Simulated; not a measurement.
# BeTe: response to strain

Take BeTe in the zinc blende structure (space group F-43m, No. 216; a = 5.664 Å) as the base. Axes: x, y, z lie along the cube axes.

Strains are applied to the cell and any free atomic positions relax.

Level of theory: PBE (PAW; 420 eV plane waves; no spin-orbit coupling).

Candidates:
(a) tensor shear ε_xy = +2.00 %
(b) tensor shear ε_xy = +1.43 %
(c) tensor shear ε_xy = +0.29 %
(d) tensor shear ε_xy = +1.14 %
(e) tensor shear ε_xy = +0.57 %

For the base:

The band gap is 2.03 eV.

Q: Order them by band gap, lowest first.

A: (a) tensor shear ε_xy = +2.00 % (1.78 eV), (b) tensor shear ε_xy = +1.43 % (1.87 eV), (d) tensor shear ε_xy = +1.14 % (1.91 eV), (e) tensor shear ε_xy = +0.57 % (1.98 eV), (c) tensor shear ε_xy = +0.29 % (2.00 eV)

Spin-orbit coupling, missing from the scalar runs, can matter with Te. No phonon test of stability was made.
